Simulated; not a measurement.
Structures of equal composition on the (111) surface of germanium: C on one of 1 surface atoms, no caps; C on one of 1 atoms under the surface, no caps. C takes the place of a Ge atom, so in these 1x1 cells it fills a whole atomic layer, held at germanium's lateral spacing. The slabs share one bottom face, and each structure is named by its start. These are constructed structures in small cells; real faces may alloy, dewet or reconstruct in larger ones, and not all known structures of the face are among them. Slabs of eight atomic layers, the C layer included, Fermi-Dirac smearing of 0.025 eV. Bottom of the slabs: built like the top, H on every dangling bond, free. Relaxed from the named starts with such symmetry as they have, on meshes of like density; energies extrapolated to zero smearing; no spin-orbit coupling, no U. Spin-polarised runs, if any, are marked in brackets, and their order is one that fits the cell; the others ran without spin.

Calculation: PBE (plane waves to 420 eV, PAW).

Problem. Rank these by energy per 1x1 cell (lowest first), as PBE gives it.

Solution. C on one of 1 atoms under the surface, no caps (0.000 eV [spin, 0.6 μB a cell], no gap over 0.04 eV on the mesh), C on one of 1 surface atoms, no caps (0.538 eV [spin, 0.9 μB a cell], no gap over 0.04 eV on the mesh)
